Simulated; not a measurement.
The starting structures come from a database of crystals and need not be the phases stable at ambient conditions.

 Where the default PAW files enter, the runs use the earlier of the program's two default sets.

By PBEsol, the system below comes out a metal.

Data:

```
Ta2N
1.0
    3.11286     0.00000     0.00000
   -1.55643     2.69582     0.00000
    0.00000     0.00000     4.86984
Ta N
2 1
Direct
  0.66667   0.33333   0.74529
  0.33333   0.66667   0.25471
  0.00000   0.00000   0.00000
```

Space group of this cell: P-3m1, anti-CdI2 type. The cell is taken as given; by PBEsol its mean pressure is -9.2 GPa.

Level of theory: PBEsol (plane waves, PAW).

The current runs along the normal of the first two printed vectors; no spin-orbit coupling. Scaled by the factor s: both lengths across the current (ions clamped). Meshes 24×24×12 and 36×36 across the current in all rows.

| s | mean pressure (GPa) | ballistic conductance per area (both spins) (× 10¹⁵ S/m²) |
|---|---|---|
| 0.98 | 2.4 | 0.93 |
| 1.00 | -9.2 | 0.85 |
| 1.02 | -18.6 | ? |

### Question
Take the slope of the ballistic conductance per area (both spins) against ln s from the two given rows, extrapolate to s = 1.02, and say what the run there gives.

### Answer
Slope = (0.93 − 0.85) / ln 0.98 = -3.96 × 10¹⁵ S/m², which is rough, as it rests on a small difference of rounded values. The line gives 0.85 + (-3.96) × ln 1.02 = 0.77 × 10¹⁵ S/m². The run gives 0.81 × 10¹⁵ S/m², somewhat over the line: the conductance falls less from s = 1.00 to 1.02 than from 0.98 to 1.00.
